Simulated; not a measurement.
## What biaxial strain +0.63 %, plane normal [111], relaxed out of plane does to Cs2AgBiBr6

Base system: Cs$_{2}$AgBiBr$_{6}$ (space group Fm-3m, No. 225; a = 11.4791 Å). Axes: x, y, z lie along the cube axes.

Now apply this change: tensile biaxial strain of 0.63 % in the plane normal to [111], as in epitaxy on a mismatched substrate; the out-of-plane cell vector and the atoms relax.

Level of theory: PBE, PAW, cutoff 420 eV, spin-orbit coupling left out. Γ-centred 5×5×5 mesh, Fermi–Dirac width 0.05 eV.

The volume per atom rises by 0.20 Å³ to 38.01 Å³ and the space group changes from Fm-3m (No. 225) to R-3m (No. 166). The shortest interatomic distance increases by 0.014 bohr, from 5.394 bohr to 5.408 bohr and the energy stays essentially unchanged. The pressure (mean of the normal stresses, compression positive) decreases by 0.105 GPa (-0.01 GPa → -0.11 GPa) and the band gap stays essentially unchanged (1.33 eV against 1.32 eV). The gap character comes out as indirect, F → T and the smallest direct gap drops by 0.02 eV, from 2.30 eV to 2.28 eV. The electron mass stays 0.35 mₑ along k, 0.26 mₑ across (at L) and the hole mass is still 0.21 mₑ along k, 0.82 mₑ across (at X). The valley order (the lowest conduction-band minima on the path, energy above the VBM, named in the base's zone) amounts to L along [111] 1.32 eV; L along [1-11] 1.34 eV; a point along [01-1], about 0.3 Å⁻¹ from Γ 2.03 eV; U (0.376, -0.376, 0) 2.32 eV and the out-of-plane strain comes out as -0.73 %. The mean in-plane stress (compression positive) is -0.2 GPa.

Final structure (turned so that z lies along the plane normal):

```
Cs2AgBiBr6
1.0
    8.16809     0.00000     0.00000
    4.08404     7.07377     0.00000
    4.08404    -2.35792     6.57918
Bi Ag Cs Br
1 1 2 6
Cartesian
  0.00000   0.00000   0.00000
  4.08404   2.35792   3.28959
  8.16809   0.00000   4.94275
  8.16809   4.71585   1.63643
  4.08404   4.70852   1.65757
 10.21645   3.53322   4.92160
  4.08404   0.00733   4.92160
  6.11972   1.18262   1.65757
  2.04837   1.18262   1.65757
  6.11972   3.53322   4.92160
```

With Bi present, leaving out spin-orbit coupling can change the band edges. Masses are band curvatures over ±0.01 Å⁻¹ around the edge. Along k means along the line from Γ to the band edge. Stability against distortions was not tested. Labels are those of the standard path for the cell's own space group.
